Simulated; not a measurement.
An input (plane-wave PAW DFT at the PBE-D3(BJ) level (420 eV), without spin-orbit coupling):

Input:
```yaml
crystal:
  lattice:
    - [2.7221539192, 0, 0]
    - [-1.3610769596, 2.357454447, 0]
    - [0, 0, 4.6465664041]
  atoms:
    - { symbol: B, position: [0.3333333333, 0.6666666667, 0.25] }
    - { symbol: B, position: [0.6666666667, 0.3333333333, 0.75] }
    - { symbol: C, position: [0.3333333333, 0.6666666667, 0.75] }
    - { symbol: C, position: [0.6666666667, 0.3333333333, 0.25] }
basis: { ecutwfc: 420, ecutrho_ratio: 4, xc_grid: 2, fft_grid_basis: typed }
kpoints: { mp_grid: { grid: [20, 20, 10] } }
hamiltonian:
  xc: pbe
  dispersion: d3bj
  pseudopotentials: { kind: paw }
scf: { occupations: { method: fermi_dirac, width: 0.05 }, convergence: { dr2_threshold: 0.0000000004 } }
output: { forces: true, stress: true }
checkpoint: { write: state.ck, write_every: 1000 }
```

Task: Which set-up lines will the program print for symmetry, k-points, plane waves at Γ and bands?

Result: Space group P63/mmc (ITA 194) with 24 operations, k-points 264 of 4000, 585 plane waves at Γ, 11 bands.

A substituted structure can be a hypothetical phase: it was relaxed in the symmetry of its start and not tested for stability. BC changed shape or symmetry markedly on relaxing and may have left the parent's structure type.
